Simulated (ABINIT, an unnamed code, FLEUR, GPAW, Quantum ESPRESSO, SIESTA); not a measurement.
**Ta2Si (I4/mcm, 6 atoms in the cell) computed with different codes at matched settings**

Self-consistent single point.

```yaml
crystal:
  lattice:
    - [-3.08777, 3.08777, 2.52364]
    - [3.08777, -3.08777, 2.52364]
    - [3.08777, 3.08777, -2.52364]
  atoms:
    - { symbol: Ta, position: [0.66359, 0.83641, 0.50000] }
    - { symbol: Ta, position: [0.33641, 0.16359, 0.50000] }
    - { symbol: Ta, position: [0.83641, 0.33641, 0.17282] }
    - { symbol: Ta, position: [0.16359, 0.66359, 0.82718] }
    - { symbol: Si, position: [0.25000, 0.25000, 0.00000] }
    - { symbol: Si, position: [0.75000, 0.75000, 0.00000] }
```

All programs got the same cell, k-point mesh and kind of occupations (in the unnamed code's words: kpoints.mp_grid.grid = 7 7 7; scf.occupations.method = gaussian; scf.occupations.width = 0.1 eV); potentials, basis and cutoffs are each program's usual ones.

```tsv
code	model	pressure (GPa)	largest force (eV/Å)	k-points	cutoff
ABINIT	LDA (PW92), PAW (JTH v2.0 LDA PAW)	-7.97	0.059	40	544 eV
SIESTA	LDA PW92, numerical atomic orbitals DZP, PseudoDojo LDA standard norm-conserving potentials (rewritten from UPF to PSML)	-8.97	0.232	172	grid 400 Ry
Quantum ESPRESSO	LDA (PW92), PseudoDojo standard norm-conserving (LDA) pseudopotentials	-8.65	0.055	40	60 Ry
GPAW	LDA (Perdew-Wang 92), GPAW PAW datasets LDA (gpaw-data 1.0.1)	-7.40	0.071	40	600 eV
FLEUR	LDA (Perdew-Zunger), all-electron FLAPW (FLEUR), scalar-relativistic valence	–	0.064	40	Kmax 4.3 1/bohr
unnamed code	LDA (PW92), PAW files made with PBE	-7.56	0.067	40	420 eV
```

A dash marks a value that a program does not give, or that is left out as unsure.

The spread over the programs that give each value: pressure within 1.57 GPa; largest force within 0.177 eV/Å.

The starting cell comes from a database of computed structures (which also holds hypothetical and non-ambient phases and stackings), without a prior relaxation at this level. On the unnamed code's run: Spin-orbit coupling is off. Spin polarisation is off. In the base run, with a pressure of about -8 GPa the cell is away from its equilibrium volume at this level.

Task: Why do the programs differ, and what cannot be compared?

Result: Differences of this kind can come from the potentials, where these differ, and from what each basis and cutoff leave unconverged. The valence holds different numbers of electrons (ABINIT 60, SIESTA 60, Quantum ESPRESSO 60, GPAW 60, FLEUR 116, the unnamed code 60). The zero of total energies and Fermi levels follows the potentials and each program's conventions, so they are not compared here. SIESTA uses small atom-centred bases, whose incompleteness enters pressures, forces and empty levels differently from a plane-wave cutoff. FLEUR treats all electrons, but the usual bases taken here (sphere radii, linearisation, local orbitals, empty states) were not tested for convergence, so the values are no reference for the others. The unnamed code's pressure is given at a fixed set of plane waves, as the other plane-wave codes print theirs. The programs reduce the same mesh by symmetry to different extents, which changes the work and not the result. In the pressure, SIESTA (by 1.20) lies more than 1 GPa from the median of the plane-wave programs. In the force vectors, SIESTA (by 0.169) lies more than 0.08 eV/Å from the median of the plane-wave programs.

Left out of this page: Elk (not drawn, or without a comparable value).

Keys are those of the unnamed code.
